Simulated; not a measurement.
Run on the (110) slab of ZnS (cut from a parent of space group no. 216; 12 atoms in the cell): self-consistent single point.

Method of the run: PBE (plane waves, PAW).

The change in words: vacuum of 8 angstrom (first run: 14 Å); efield.axis: default → 3; efield.dipole_correction: default → true. Reference geometry:
```
ZnS
1.0
    5.43705     0.00000     0.00000
    0.00000     3.84457     0.00000
    0.00000     0.00000    23.61141
S Zn
6 6
Direct
  0.25000   0.25000   0.29647
  0.75000   0.75000   0.37788
  0.25000   0.25000   0.45930
  0.75000   0.75000   0.54071
  0.25000   0.25000   0.62212
  0.75000   0.75000   0.70353
  0.00000   0.25000   0.37788
  0.50000   0.75000   0.29647
  0.00000   0.25000   0.54071
  0.50000   0.75000   0.45930
  0.00000   0.25000   0.70353
  0.50000   0.75000   0.62212
```

Reference input (self-consistent single point, DFT, PBE, plane waves, default PAW files): basis.ecutwfc = 420 eV; kpoints.mp_grid.grid = 3 5 1; hamiltonian.xc = pbe; hamiltonian.pseudopotentials = {kind: paw} (the program's default PAW files); scf.occupations.method = fermi_dirac; scf.occupations.width = 0.02 eV. This run's input differs from it in these lines:

Input:
```diff
@@ -4,16 +4,16 @@
     - [0.000000, 3.844575, 0.000000]
-    - [0.000000, 0.000000, 23.611411]
+    - [0.000000, 0.000000, 17.611403]
   atoms:
-    - { symbol: S, position_ang: [1.359263, 0.961144, 7.000004] }
-    - { symbol: S, position_ang: [4.077788, 2.883431, 8.922304] }
-    - { symbol: S, position_ang: [1.359263, 0.961144, 10.844603] }
-    - { symbol: S, position_ang: [4.077788, 2.883431, 12.766926] }
-    - { symbol: S, position_ang: [1.359263, 0.961144, 14.689107] }
-    - { symbol: S, position_ang: [4.077788, 2.883431, 16.611407] }
-    - { symbol: Zn, position_ang: [0.000000, 0.961144, 8.922304] }
-    - { symbol: Zn, position_ang: [2.718525, 2.883431, 7.000004] }
-    - { symbol: Zn, position_ang: [0.000000, 0.961144, 12.766926] }
-    - { symbol: Zn, position_ang: [2.718525, 2.883431, 10.844603] }
-    - { symbol: Zn, position_ang: [0.000000, 0.961144, 16.611407] }
-    - { symbol: Zn, position_ang: [2.718525, 2.883431, 14.689107] }
+    - { symbol: S, position_ang: [1.359263, 0.961144, 4.000008] }
+    - { symbol: S, position_ang: [4.077788, 2.883431, 5.922292] }
+    - { symbol: S, position_ang: [1.359263, 0.961144, 7.844594] }
+    - { symbol: S, position_ang: [4.077788, 2.883431, 9.766914] }
+    - { symbol: S, position_ang: [1.359263, 0.961144, 11.689111] }
+    - { symbol: S, position_ang: [4.077788, 2.883431, 13.611395] }
+    - { symbol: Zn, position_ang: [0.000000, 0.961144, 5.922292] }
+    - { symbol: Zn, position_ang: [2.718525, 2.883431, 4.000008] }
+    - { symbol: Zn, position_ang: [0.000000, 0.961144, 9.766914] }
+    - { symbol: Zn, position_ang: [2.718525, 2.883431, 7.844594] }
+    - { symbol: Zn, position_ang: [0.000000, 0.961144, 13.611395] }
+    - { symbol: Zn, position_ang: [2.718525, 2.883431, 11.689111] }
 basis:
@@ -27,2 +27,5 @@
     kind: paw
+efield:
+  axis: 3
+  dipole_correction: true
 scf:
@@ -34,3 +37,2 @@
   eigenvalues: true
-  stress: true
```

Output, abridged:

```
SCF iter   1: F=—  HF=-25334.360922 eV  |F-HF|=—  |Δ(HF+E_count)|=         —  Δρ=1.01e-3  dr2=2.39e-2  ethr=1.77e-3  p=0.000 e·Å  D=8.25e-8 V/Å  ΔV_dip=-0.00 eV  dr2_dipole=5.60e-9  V_vac-E_F(+/−)=4.47/4.47 eV  ⟨swp⟩=7.5  Hψ=1819  notcnv=0  defer=9
all-band conjugate gradients solve this SCF's bands
efield: sawtooth ramp at fractional position 0.9500 (placed from the atoms, in the widest stretch of the axis that holds none …
   [... lines left out ...]
WARN: efield: at this solve's end the planar-averaged density reaches 2.34e-3 e/Å³ inside the ramp window [0.8932, 0.1068] (bound 1e-5 e/Å³) …
SCF 1 converged in 8 iterations: F = -25334.357819 eV  dr2 = 5.33e-8
Free energy (F): -25334.357819 eV
Internal energy: -25334.357819 eV  (E = F + TS)
E sigma→0 (E₀):  -25334.357819 eV
Fermi energy:    2.550082 eV
Dipole field:    D = 0.000001 V/Å  (p = 0.000001 e·Å, saw-weighted, corrected)
Work function:   Φ+ = withheld (plateau slope 1.9e-1 eV/Å)   Φ− = withheld (plateau slope 1.9e-1 eV/Å)
Levels:          The Fermi level and band energies are counted from a zero that moves with the ramp; work functions are not
Vacuum region:   at the solve's end the planar-averaged density reaches 2.34e-3 e/Å³ inside the ramp window [0.8932, 0.1068] (bound 1e-5 e/Å³)
--- Forces (eV/Å), atoms counted from 1 ---
  atom   1  S      0.68084022    -0.00000000    -0.83545934
  atom   2  S      0.34905171     0.00000000    -0.37250617
   [... lines left out ...]
  atom   6  S      0.68084271    -0.00000000     0.83552749
  atom   7  Zn     0.22742548    -0.00000000    -0.06898711
  atom   8  Zn    -1.19259109    -0.00000000     1.11890482
  atom   9  Zn    -0.08930598    -0.00000000    -0.06447677
  atom  10  Zn    -0.08917279    -0.00000000     0.06418144
  atom  11  Zn    -1.19260623    -0.00000000    -1.11887589
  atom  12  Zn     0.22726803    -0.00000000     0.06926314
```

The run converged in 8 iterations. Against the reference run the free energy is nearly the same (within 1 meV/atom), the largest force moves little (1.636 to 1.635 eV/Å) and the gap on the mesh goes from 1.591 to 1.578 eV.

The starting cell has typed, rounded lattice constants, without a prior relaxation at this level. The slab is cut from that crystal, and its faces are unrelaxed. Its lattice was rescaled by up to half a per cent. Spin polarisation is off, though cut faces can carry moments; a gap of a slab can lie between surface states. Forces in this geometry exceed 1 eV/Å.
